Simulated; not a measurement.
InAs in the zinc blende type, held in plane at the (001) lattices named and relaxed along the normal at PBE; compressive side. Left out are strains over 5 %, unequal in-plane strains and gaps under 0.1 eV.

Values marked by level come from PBE (plane waves to 420 eV, PAW); HSE06 (plane waves to 420 eV, PAW). Geometries and values that name no level are of the first. Spin–orbit coupling is left out; PBE gaps are too small against experiment. HSE06 ran on meshes of its own (5×5×3); its edges and gaps are taken over the mesh and over extra points off it, mostly where PBE has its edges.

| in-plane lattice of | in-plane strain (%) | HSE06 gap (eV) |
|---|---|---|
| AlAs +3 % | -4.620 | 0.18 |
| GaAs +3 % | -4.320 | 0.18 |
| InP | -3.660 | 0.18 |
| InAs -3 % | -2.940 | 0.18 |
| InP +1 % | -2.700 | 0.18 |
| GaSb -3 % | -2.450 | 0.18 |
| InAs -2 % | -1.940 | 0.17 |
| GaSb -2 % | -1.450 | 0.16 |
| InAs -1 % | -0.9400 | 0.16 |
| InP +3 % | -0.7700 | 0.15 |

Does y = a + b x describe these rows, with x the second column and y the third?

The values span 0.03 only, too little against their rounding to fit.
